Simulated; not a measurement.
VPbO3, response to strain

Start from VPbO3 (space group P4mm, No. 99; ferromagnetic).

```yaml
crystal:
  lattice:
    - [3.79824, 0.00000, 0.00000]
    - [0.00000, 3.79824, 0.00000]
    - [0.00000, 0.00000, 5.02731]
  atoms:
    - { symbol: V, position: [0.00000, 0.00000, 0.56573] }
    - { symbol: Pb, position: [0.50000, 0.50000, 0.98596] }
    - { symbol: O, position: [0.00000, 0.00000, 0.23754] }
    - { symbol: O, position: [0.00000, 0.50000, 0.69118] }
    - { symbol: O, position: [0.50000, 0.00000, 0.69118] }
```

Strains are applied to the cell and any free atomic positions relax.

Computed with PBE, without spin-orbit coupling, earlier PAW set.

Computed cases, in order: isotropic strain −5.70 %; isotropic strain −1.25 %; isotropic strain −1.13 %; the unstrained base; isotropic strain +0.19 %; isotropic strain +3.80 %.

Between which two neighbouring cases does the band gap open or close?

Between isotropic strain +0.19 % (zero) and isotropic strain +3.80 % (0.33 eV). The whole series: isotropic strain −5.70 %: zero; isotropic strain −1.25 %: zero; isotropic strain −1.13 %: zero; the unstrained base: zero; isotropic strain +0.19 %: zero; isotropic strain +3.80 %: 0.33 eV.

Other magnetic orders, which the real material may have, were not ruled out. Spin-orbit coupling, missing from the scalar runs, can matter with Pb. No phonon test of stability was made. No Hubbard U is applied, and correlation can decide whether such a compound is a metal.
